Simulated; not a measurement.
Energy of hypothetical PtS-type MgO (space group No. 131) less that of rock-salt MgO, by level of theory

No measured value is used here.

```tsv
level (code)	value (meV/atom)
PBE	507
PBEsol	545
PBE-D3(BJ)	571
```

Each level is taken at its own relaxed cell. The program's density-functional and Hartree–Fock values are scalar-relativistic unless marked +SOC, with PAW data made under PBE.

The program is a quantum-chemistry and plane-wave code.
